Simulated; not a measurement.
Worked example: self-consistent single point of InSb (R3m, 2 atoms in the cell) in the unnamed code.

Level of theory: LDA (PW92), harder PAW files (source: dft) made with PBE (plane waves; the unnamed code).

The change in words: lattice scaled by 0.98; basis.ecutwfc: 420 eV → 1065 eV; hamiltonian.pseudopotentials: {kind: paw} (the program's default PAW files) → {kind: paw, source: dft}. Reference geometry:
```
InSb
1.0
    0.00000     3.23028     3.23028
    3.23028     0.00000     3.23028
    3.23028     3.23028     0.00000
In Sb
1 1
Direct
  0.00447   0.00447   0.00447
  0.25000   0.25000   0.25000
```

Reference input (self-consistent single point, DFT, LDA (PW92), plane waves, PAW files made with PBE): basis.ecutwfc = 420 eV; kpoints.mp_grid.grid = 7 7 7; hamiltonian.xc = lda; hamiltonian.pseudopotentials = {kind: paw} (the program's default PAW files); scf.occupations.method = fermi_dirac; scf.occupations.width = 0.01 eV. This run's input differs from it in these lines:

Unnamed-code input:
```diff
@@ -2,5 +2,5 @@
   lattice:
-    - [0.00000000, 3.23028000, 3.23028000]
-    - [3.23028000, 0.00000000, 3.23028000]
-    - [3.23028000, 3.23028000, 0.00000000]
+    - [0.00000000, 3.16567400, 3.16567400]
+    - [3.16567400, 0.00000000, 3.16567400]
+    - [3.16567400, 3.16567400, 0.00000000]
   atoms:
@@ -9,3 +9,3 @@
 basis:
-  ecutwfc: 420.0 eV
+  ecutwfc: 1065.0 eV
 kpoints:
@@ -14,3 +14,3 @@
   xc: lda
-  pseudopotentials: { paw: { folder: ./paw }, kind: paw }
+  pseudopotentials: { kind: paw, source: dft }
 scf:
```

Output, abridged:

```
SCF iter   1: F=—  HF=-17936.472074 eV  |F-HF|=—  |Δ(HF+E_count)|=         —  Δρ=2.93e-2  dr2=4.69e-1  ethr=3.10e-3  ⟨swp⟩=6.2  Hψ=5158  notcnv=0
all-band conjugate gradients solve this SCF's bands
preconditioner: auto → none
SCF iter   2: F=—  HF=-17936.313784 eV  |F-HF|=—  |Δ(HF+E_count)|=   1.58e-1  Δρ=1.03e-2  dr2=6.64e-2  ethr=1.12e-3  ⟨swp⟩=3.0  Hψ=2456  notcnv=0  defer=43
   [... lines left out ...]
SCF iter   4: F=—  HF=-17936.290888 eV  |F-HF|=—  |Δ(HF+E_count)|=   3.69e-3  Δρ=7.10e-4  dr2=1.50e-4  ethr=2.72e-5  ⟨swp⟩=3.7  Hψ=2398  notcnv=0  defer=43
SCF iter   5: F=—  HF=-17936.290859 eV  |F-HF|=—  |Δ(HF+E_count)|=   2.92e-5  Δρ=1.99e-4  dr2=9.07e-6  ethr=3.57e-7  ⟨swp⟩=2.0  Hψ=1522  notcnv=0  defer=43
SCF iter   6: F=—  HF=-17936.290768 eV  |F-HF|=—  |Δ(HF+E_count)|=   9.11e-5  Δρ=5.14e-5  dr2=4.85e-7  ethr=2.16e-8  ⟨swp⟩=2.0  Hψ=1992  notcnv=0  defer=43
SCF iter   7: F=-17936.290768 eV  HF=-17936.290768 eV  |F-HF|=7.71e-10  |Δ(HF+E_count)|=   1.21e-7  Δρ=9.91e-6  dr2=1.91e-8  ethr=2.38e-10  ⟨swp⟩=11.0  Hψ=5347  notcnv=0
SCF 1 converged in 7 iterations: F = -17936.290768 eV  dr2 = 1.91e-8
Free energy (F): -17936.290768 eV
Internal energy: -17936.290687 eV  (E = F + TS)
E sigma→0 (E₀):  -17936.290727 eV
Entropy (-TS):   -0.000081 eV (-0.040 meV/atom)
Fermi energy:    9.682637 eV
--- Forces (eV/Å), atoms counted from 1 ---
  atom   1  In    -0.24280912    -0.24280912    -0.24280912
  atom   2  Sb     0.24281009     0.24281009     0.24281009
--- Stress (GPa, compression-positive) ---
        3.066508       0.748698       0.748698
        0.748698       3.066508       0.748698
        0.748698       0.748698       3.066508
  P = ⅓ Tr σ = 3.0665 GPa (30.665 kbar)
  The stress holds the Pulay correction. Without it, at fixed plane waves, as pw.x and ABINIT print it: P = 3.0653 GPa
```

The run converged in 7 iterations. Against the reference run the pressure goes from -0.16 to 3.07 GPa and the largest force goes from 0.365 to 0.421 eV/Å.

The starting cell has typed, rounded lattice constants, without a prior relaxation at this level. Its lattice was rescaled by up to half a per cent. One atom was moved a little off its site on purpose. For this run, on top of that: lattice scaled by 0.98. The unnamed code's pressure includes its estimate of the finite-basis (Pulay) stress. The run gives no clean gap (levels at the Fermi energy touch, overlap or are partly filled at this smearing), which alone does not show that the compound is a metal.
